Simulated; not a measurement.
Starting geometry of a relaxation of a model of amorphous Te₂₀Se₅O₃₀, as a machine-learned potential (CHGNet) left it. It is a model cell: composition and starting density were chosen by hand, and all elements were melted together.

```xyz
55
Lattice="10.2544 0.0000 0.0000 0.0000 10.2544 0.0000 0.0000 0.0000 10.2544" Properties=species:S:1:pos:R:3 pbc="T T T"
Te     8.4250     2.7291     0.8069
Te     3.7135     7.0917     9.6000
Te     4.9952     0.0978     8.9093
Te     9.1974     0.8398     5.0486
Te     2.9385     5.3542     7.3981
Te     2.2286     3.2522     0.4865
Te     0.5979     9.8894     8.0282
Te     6.4145     4.9544     0.5379
Te    10.0221     5.1490     5.1987
Te     2.9620     8.1440     4.8615
Te     1.7529     9.9871     1.2561
Te     9.8154     6.7080     9.0002
Te     7.3262     7.9457     1.1112
Te     6.6021     2.4335     6.9259
Te     4.9980     0.5319     2.2480
Te     0.1003     6.8857     2.2455
Te     6.5579     8.5813     4.7733
Te     2.4548     1.5298     5.6658
Te     6.9678     6.2937     7.0681
Te     4.4872     5.0597     4.1198
Se     3.7222     2.6963     8.2275
Se     1.1076     4.1177     2.5968
Se     6.2987     3.1138     2.8237
Se    10.2492     2.3066     9.2085
Se     9.3504     0.7343     2.0821
O      3.3686     7.1959     6.4754
O      9.6008     9.7880     6.4048
O      6.2599     9.3443     2.4957
O      7.1561     3.8388     7.9916
O      8.4683     6.2574     5.7579
O      0.5884     1.9874     5.6861
O      0.7926     5.3302     6.7800
O      5.4900     5.9112     9.3419
O      5.5972     0.8016     0.3911
O      8.1970     7.4360     8.3091
O      5.7893     5.9296     5.1741
O      7.1644     0.0910     5.1828
O      3.6387     9.5084     1.7230
O      6.6807     0.8260     8.1762
O      1.3948     8.3171     2.4017
O      0.4386     6.7470     4.3219
O      2.1418     9.4454     9.7124
O     10.0261     7.8471     0.2810
O      8.5776     7.6967     2.6588
O      0.6487     7.9616     7.8545
O      5.3864     8.5708     9.4752
O      3.5847     6.7592     3.6147
O      2.5495     0.6317     4.0484
O      2.1395    10.0827     6.8305
O      8.3607     2.3255     6.0249
O      6.0479     6.6520     1.7591
O      8.0757     6.0843     0.4112
O      4.6670     9.1710     4.7956
O      3.1926     4.5734     5.4640
O      6.3638     8.1129     6.6888
```

These are PBE, scalar-relativistic without spin-orbit coupling (plane waves to 420 eV, PAW) values and carry that method's errors. Sampling: the zone centre alone; Fermi-Dirac width 0.02 eV; no spin polarisation. The cell may change its volume, not its shape.

Neighbours within Te-Te 3.23 Å, Te-Se 3.02 Å, Te-O 2.70 Å, Se-Se 2.81 Å, Se-O 2.23 Å, O-O 1.58 Å count as bonded. Two cations that share two anions don't count as bonded, nor two that share one unless they lie closer than Te-Te 2.95 Å, Te-Se 2.76 Å, Se-Se 2.57 Å.

Q: What does the relaxation do?

A: The energy falls by 139 meV/atom in 60 steps, and the largest force component goes from 1.63 to 0.024 eV/Å. The calculation finished and met its thresholds. The volume changes by +16.1 %, to 1252.0 Å³ (the energy change holds a step of up to some meV/atom where a fresh plane-wave basis is taken at the new cell). Stress components of up to 0.3 GPa stay. Mean coordination at one set of cut-offs (all bonded neighbours count, so Te and Se count each other as well as O): Te 4.00 to 3.60, Se 3.00 to 1.80, O 2.03 to 2.03. A later run seeded with moments lost them.

Q: Which 6 atoms move most, and how (Å, apart from the cell's own change and a common shift)?

A: 
```csv
atom,dx,dy,dz
O46,2.28,1.09,-0.05
O33,0.00,2.23,0.29
Se22,1.32,-0.98,1.00
Se24,1.40,0.42,0.99
Te6,1.24,-0.40,0.97
O54,1.35,-0.75,0.21
```
